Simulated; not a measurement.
HfGe2: response to strain

Start from HfGe₂ (space group Cmcm, No. 63; a = 3.781 Å, b = 14.744 Å, c = 3.747 Å).

Strains are applied to the cell and any free atomic positions relax.

Method: plane-wave PAW DFT at the PBEsol level (unnamed code 420 eV), spin-orbit coupling left out, earlier PAW set.

Candidates:
(a) isotropic strain −3.20 %
(b) isotropic strain −0.83 %
(c) isotropic strain −0.36 %

Notes on the quantities. energy relative to the base: free energy F.

Task: Order them by energy relative to the base, lowest first.

Result: (c) isotropic strain −0.36 % (+0.8 meV/atom), (b) isotropic strain −0.83 % (+4.3 meV/atom), (a) isotropic strain −3.20 % (+69 meV/atom)

No phonon test of stability was made. All final runs are without spin polarisation.
